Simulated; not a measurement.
The reference is SiO2 in the rutile structure (space group P4_2/mnm, No. 136; a = 4.236 Å, c = 2.690 Å).

(Cell as relaxed with PBE.)

Levels (PAW, earlier PAW set): PBE (420 eV, no spin-orbit coupling); r2SCAN (500 eV, no spin-orbit coupling).

Each level relaxes its own structure.

| base | PBE | r2SCAN |
|---|---|---|
| volume per atom | 8.04 Å³ | 7.79 Å³ |
| lattice parameter a | 423.6 pm | 418.5 pm |
| band gap | 5.05 eV | 6.53 eV |

It is then changed as follows: cell and atoms relaxed at a pressure of 50 GPa.

```csv
quantity,PBE,r2SCAN
shift of the gap caused by the change,+1.84 eV,(withheld)
"valence-band top at Γ (three highest levels, from the VBM)","0.00, -0.97, -0.97 eV",(withheld)
electron mass,"0.26 mₑ along c, 0.85 mₑ across (at Γ)",(withheld)
shortest interatomic distance,172.0 pm,(withheld)
```

Q: Given the PBE results, estimate those of r2SCAN.

A: 
- shift of the gap caused by the change, r2SCAN: +1.40 eV
- valence-band top at Γ (three highest levels, from the VBM), r2SCAN: 0.00, -1.00, -1.00 eV
- electron mass, r2SCAN: 0.25 mₑ along c, 0.81 mₑ across (at Γ)
- shortest interatomic distance, r2SCAN: 170.8 pm

PBE's shift of the gap caused by the change lies 0.449 eV above r2SCAN's; PBE's shortest interatomic distance lies 1.2 pm above r2SCAN's (0.7 %). Neither level is exact; r2SCAN is the comparison here, not a measurement.

Load acts through the strain it causes; cell and atoms are relaxed under it. Masses are band curvatures over ±0.01 Å⁻¹ around the edge. Stability against distortions was not tested. Competing high-pressure phases were not computed.
